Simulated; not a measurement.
Take InBi (space group P4/nmm, No. 129; a = 4.922 Å, c = 4.860 Å; relaxed with 0.1 eV smearing) as the base. Axes: x, y, z lie along a, b, c of the conventional cell.

All numbers come from PBE-D3(BJ)/PAW, no SOC, earlier PAW set.

Strains are applied to the cell and any free atomic positions relax; under biaxial strain the out-of-plane vector relaxes too.

One change was made to it. Results:

The energy rises by 9.7 meV/atom; the pressure (mean of the normal stresses, compression positive) goes from zero to 1.0 GPa; the band gap is still zero.

Problem. What was done to the base?
(A) biaxial strain −3.27 %, plane normal [001], relaxed out of plane
(B) isotropic strain −2.69 %
(C) isotropic strain +2.42 %

Solution. A, biaxial strain −3.27 %, plane normal [001], relaxed out of plane. For comparison, the energy relative to the base in the other runs: isotropic strain +2.42 % gives +18 meV/atom; isotropic strain −2.69 % gives +28 meV/atom.

Whether these cells are dynamically stable was not tested.
